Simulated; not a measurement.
The parent structure is Te (space group P3_121, No. 152; a = 4.317 Å, c = 5.955 Å; made of chains).

All numbers come from PBEsol (plane waves to 420 eV, PAW, spin-orbit coupling left out), earlier PAW set.

Base values:

| Quantity | Result |
|---|---|
| Volume per atom | 32.04 Å³ |

Now apply this change: every Te is replaced by W; the structure is relaxed again.

Tabulated Pauling electronegativity and covalent radius: Te 2.10, 1.38 Å; W 2.36, 1.62 Å.

Task: What does the calculation give for the volume per atom after the change?

Result: The volume per atom falls by 15.94 Å³ (32.04 Å³ → 16.10 Å³).

No phonon test of stability was made. As relaxed here, W is a hypothetical phase, not in the database extracts checked. The final runs are not spin-polarised. W (to R-3m) changed shape or symmetry markedly on relaxing and may have left the parent's structure type. No dispersion term is included in the PBEsol runs.

The program is an electronic-structure code.
